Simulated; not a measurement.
A run: SnS; r2SCAN+rVV10, no SOC.

Input:

Input:
```yaml
crystal:
  lattice:
    - [11.1836158191, 0, 0]
    - [0, 3.9570033393, 0]
    - [0, 0, 4.4414824559]
  atoms:
    - { symbol: Sn, position: [0.1186689223, 0.25, 0.1282795814] }
    - { symbol: Sn, position: [0.3813310777, 0.75, 0.6282795814] }
    - { symbol: Sn, position: [0.8813310777, 0.75, 0.8717204186] }
    - { symbol: Sn, position: [0.6186689223, 0.25, 0.3717204186] }
    - { symbol: S, position: [0.8500238563, 0.25, 0.4849902587] }
    - { symbol: S, position: [0.6499761437, 0.75, 0.9849902587] }
    - { symbol: S, position: [0.1499761437, 0.75, 0.5150097413] }
    - { symbol: S, position: [0.3500238563, 0.25, 0.0150097413] }
basis: { ecutwfc: 500, ecutrho_ratio: 4, xc_grid: 4, fft_grid_basis: typed }
kpoints: { mp_grid: { grid: [3, 8, 8] } }
hamiltonian:
  xc: r2scan
  dispersion: rvv10
  pseudopotentials: { kind: paw }
scf: { occupations: { method: fermi_dirac, width: 0.05 }, convergence: { dr2_threshold: 0.0000000008 } }
output: { forces: true, stress: true }
```

Output (explanatory and most iteration lines left out):

```
Pseudopotential: Sn, paw, valence charge 14
Pseudopotential: S, paw, valence charge 6
Crystal: 8 atoms, lattice volume = 196.552 Å³
Basis set: ecut = 500 eV, 4967 PW (Γ), exchange–correlation on 360×120×144 points (64 copies of the dense FFT grid, shifted against one another)
Bands: 48, of which v1, the nominal top of the filled ones, is band 40 counted from 1 (39 counted from 0)
Symmetry: 8 space group operations
Space group: Pnma (ITA 62), of the structure as read, at distance tolerance 5.8e-5 Å
k-points: 50 of 192
Functional: x = r2scan, c = r2scan + rvv10(b = 11.95, C = 0.0093); τ floored in thin density (d = 2e-4 eV/Å³)
SCF iter   1: F=—  HF=-27771.804837 eV  |F-HF|=—  |Δ(HF+E_count)|=         —  Δρ=5.96e-3  dr2=7.28e-2  dr2_τ=1.78e-2  ethr=1.77e-3  ⟨swp⟩=7.3  Hψ=10066  notcnv=0  defer=1
SCF iter   2: F=—  HF=-27771.854859 eV  |F-HF|=—  |Δ(HF+E_count)|=   5.00e-2  Δρ=2.72e-3  dr2=1.15e-2  dr2_τ=7.35e-4  ethr=9.09e-5  ⟨swp⟩=3.0  Hψ=5071  notcnv=0  defer=108
SCF 1 converged in 8 iterations: F = -27771.856059 eV  dr2 = 7.27e-10
SCF converged after 8 iterations
Free energy (F): -27771.856059 eV
Internal energy: -27771.856058 eV  (E = F + TS)
E sigma→0 (E₀):  -27771.856058 eV
Entropy (-TS):   -0.000001 eV (-0.000 meV/atom)
Fermi energy:    8.555294 eV
--- Forces (eV/Å), atoms counted from 1 ---
  atom   1  Sn     0.00044013     0.00000000     0.00022952
  atom   2  Sn    -0.00044013     0.00000000     0.00022952
  atom   3  Sn    -0.00044013     0.00000000    -0.00022952
  atom   4  Sn     0.00044013     0.00000000    -0.00022952
  atom   5  S      0.00005314     0.00000000    -0.00005232
  atom   6  S     -0.00005314     0.00000000    -0.00005232
  atom   7  S     -0.00005314     0.00000000     0.00005232
  atom   8  S      0.00005314     0.00000000     0.00005232
--- Stress (GPa, compression-positive) ---
       -0.004343       0.000000       0.000000
        0.000000      -0.001367       0.000000
        0.000000       0.000000      -0.000773
  P = ⅓ Tr σ = -0.0022 GPa (-0.022 kbar)
```

Whether these cells are dynamically stable was not tested. The cell is SnS in the GeS type structure (space group Pnma, No. 62; layered, stacked along the Cartesian x axis).
